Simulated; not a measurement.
A user runs the unnamed code on KRb3 (I4/mmm, 4 atoms in the cell) and asks whether the run is sound. The aim is a self-consistent single point with DFT, PBEsol, plane waves, default PAW files made with PBE.

The input file:

Unnamed-code input:
```yaml
# KRb3
crystal:
  lattice:
    - [-3.96944100, 3.96944100, 5.69129200]
    - [3.96944100, -3.96944100, 5.69129200]
    - [3.96944100, 3.96944100, -5.69129200]
  atoms:
    - { symbol: K, position_ang: [0.00000000, 0.00000000, 0.00000000] }
    - { symbol: Rb, position_ang: [-0.00000000, 3.96944100, 2.84564600] }
    - { symbol: Rb, position_ang: [3.96944100, 0.00000000, 2.84564600] }
    - { symbol: Rb, position_ang: [0.00000000, 0.00000000, 5.69129200] }
basis:
  ecutwfc: 15.4 Ry
kpoints:
  mp_grid: { grid: [6, 6, 6] }
hamiltonian:
  xc: pbesol
  pseudopotentials: { kind: paw }
scf:
  occupations: { method: cold, width: 0.02 Ry }
output:
  forces: true
  eigenvalues: true
  stress: true
```

Output, abridged:

```
WARN basis.ecutwfc = 209.5276740941076 eV is below the records' recommended cutoff, and the density's cutoff is lower with it unless basis.ecutrho_ratio is …
   [... lines left out ...]
Pseudopotential: Rb, paw, valence charge 9
Crystal: 4 atoms, lattice volume = 358.699 Å³
Basis set: ecut = 209.5276740941076 eV, 2461 PW (Γ), exchange–correlation on 80×80×80 points (8 copies of the dense FFT grid, shifted against one another)
Bands: 22, of which v1, the nominal top of the filled ones, is band 18 counted from 1 (17 counted from 0)
Symmetry: 16 space group operations
Space group: I4/mmm (ITA 139), of the structure as read, at distance tolerance 7.1e-5 Å
k-points: 30 of 216
PAW frozen core: K, regenerated for the run's functional, and the local potential with it
PAW frozen core: Rb, regenerated for the run's functional, and the local potential with it
Initial density: superposition of atomic densities (neutral atoms: chi_scale 0, normalization atom), corrected by the library's trained network
Initial wavefunctions: pseudopotential atomic-orbital guess
Eigensolver: davidson
Functional: x = pbesol(κ = 0.804, μ = 0.12345679012345678), c = pbesol(β = 0.046)
SCF iter   1: F=—  HF=-11166.091398 eV  |F-HF|=—  |Δ(HF+E_count)|=         —  Δρ=5.80e-3  dr2=4.28e-2  ethr=1.77e-3  ⟨swp⟩=5.0  Hψ=2560  notcnv=0
all-band conjugate gradients solve this SCF's bands
preconditioner: auto → Kerker (q_TF=auto, 1.860 Å⁻¹)
SCF iter   2: F=—  HF=-11166.081156 eV  |F-HF|=—  |Δ(HF+E_count)|=   1.02e-2  S|Δr|=    0.00e0  Δρ=2.63e-3  dr2=7.18e-3  ethr=1.19e-4  ⟨swp⟩=2.0  Hψ=1121  notcnv=0
   [... lines left out ...]
SCF iter   5: F=—  HF=-11166.080828 eV  |F-HF|=—  |Δ(HF+E_count)|=   1.68e-5  S|Δr|=    0.00e0  Δρ=1.63e-5  dr2=5.31e-6  ethr=6.63e-8  ⟨swp⟩=2.0  Hψ=719  notcnv=0
SCF iter   6: F=—  HF=-11166.080826 eV  |F-HF|=—  |Δ(HF+E_count)|=   1.85e-6  S|Δr|=    0.00e0  Δρ=5.58e-6  dr2=5.03e-7  ethr=1.48e-8  ⟨swp⟩=2.0  Hψ=727  notcnv=0
SCF iter   7: F=-11166.080826 eV  HF=-11166.080826 eV  |F-HF|=1.16e-8  |Δ(HF+E_count)|=   1.66e-7  S|Δr|=    0.00e0  Δρ=1.71e-6  dr2=2.26e-8  ethr=2.78e-10  ⟨swp⟩=6.3  Hψ=2505  notcnv=0
SCF 1 converged in 7 iterations: F = -11166.080826 eV  dr2 = 2.26e-8
Stability not checked (fill_not_monotonic)
Free energy (F): -11166.080826 eV
Internal energy: -11166.056908 eV  (E = F + TS)
E sigma→0 (E₀):  -11166.072853 eV
Entropy (-TS):   -0.023918 eV (-5.979 meV/atom)
Fermi energy:    1.722539 eV
--- Forces (eV/Å), atoms counted from 1 ---
  atom   1  K      0.00000000     0.00000000    -0.00000000
   [... zero for the other atoms too ...]
--- Stress (GPa, compression-positive) ---
       -0.216224      -0.000000       0.000000
       -0.000000      -0.216224      -0.000000
        0.000000       0.000000      -0.219260
  P = ⅓ Tr σ = -0.2172 GPa (-2.172 kbar)
  The stress holds the Pulay correction. Without it, at fixed plane waves, as pw.x and ABINIT print it: P = -2.4375 GPa
```

### Question
Is this run sound? If not, what is wrong?

### Answer
The run is not sound. The fault is a basis or grid far too coarse for these potentials. Far below the cutoff that the potentials were made for, the basis cannot represent the orbitals near the nuclei, and the total energy and the stress at fixed plane waves go wrong. Here the Pulay correction mends most of the stress, and the forces are zero by symmetry, so neither shows the fault. To fix it, restore the cutoff that the potentials need and check convergence. The run converged in 7 iterations without an error; against the sound input the free energy goes up by 223 meV/atom and the pressure moves little (-0.23 to -0.22 GPa). At a fixed set of plane waves, without the program's Pulay estimate, the pressure is -2.44 GPa against -0.23 GPa.

The sound input it was made from differs as follows (other fixes are possible):
```diff
-basis:
-  ecutwfc: 15.4 Ry
```

With that input, the run converged in 6 iterations: free energy E − TS (on the zero of these files) -11166.9744 eV; Fermi level (on the code's own zero) 1.71 eV; pressure -0.23 GPa (DFT, PBEsol, plane waves, default PAW files made with PBE).

On the sound input: the starting cell comes from a database of computed structures (which also holds hypothetical and non-ambient phases and stackings), without a prior relaxation at this level. Its lattice was rescaled by a random factor within 2.5 % of one. The unnamed code's pressure includes its estimate of the finite-basis (Pulay) stress.
